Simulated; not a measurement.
Start from TlBr in the CsCl type structure (space group Pm-3m, No. 221; a = 3.8395 Å). Axes: x, y, z lie along the cube axes.

The values are results of LDA (PAW, scalar-relativistic without spin-orbit coupling), not measurements.

Modification: the cell is scaled by 1.0250 in all directions; the atoms relax in the strained cell.

Predict the stress tensor and what it implies for the stiffness.

Stress of the strained cell less that of the base (GPa, compression positive):
```
  -2.05    0.00    0.00
   0.00   -2.05    0.00
   0.00    0.00   -2.05
```

Then B = −ΔP/(ΔV/V₀) with ΔV/V₀ = 0.0769 gives secant stiffness values (nonlinear terms included at this strain): B ≈ 27 GPa.

As a check, the harmonic strain energy −½ V₀ Δσ:ε is 14 meV/atom; the computed energy rise is 15 meV/atom.

Stability against distortions was not tested.
